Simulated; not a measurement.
A structure of arsenene on arsenene (facing atoms over hollows or bridges; arsenene a predicted or substrate-bound sheet, here free) off equilibrium:

```
CELL_PARAMETERS angstrom
      3.57185     0.00000     0.00000
     -1.78592     3.09331     0.00000
      0.00000     0.00000    24.15000
ATOMIC_POSITIONS crystal
  As 0.33333 0.66667 0.37267
  As 0.66666 0.33333 0.43064
  As 0.00000 0.00000 0.56936
  As 0.66666 0.33333 0.62733
```

All values below come from PBE+D3(BJ) (plane waves to 420 eV, PAW). Scalar-relativistic, without spin–orbit coupling. Its k-point mesh 9×9×1, Fermi–Dirac width 0.01 eV. A dipole correction is on.

**Question.** What forces act on the atoms (eV/Å, in the order given)?

**Answer.** 
```json
[
 {"atom": "As1", "Fx": "0.000", "Fy": "0.000", "Fz": "0.078"},
 {"atom": "As2", "Fx": "0.000", "Fy": "0.000", "Fz": "0.026"},
 {"atom": "As3", "Fx": "0.000", "Fy": "0.000", "Fz": "-0.040"},
 {"atom": "As4", "Fx": "0.000", "Fy": "0.000", "Fz": "-0.063"}
]
```
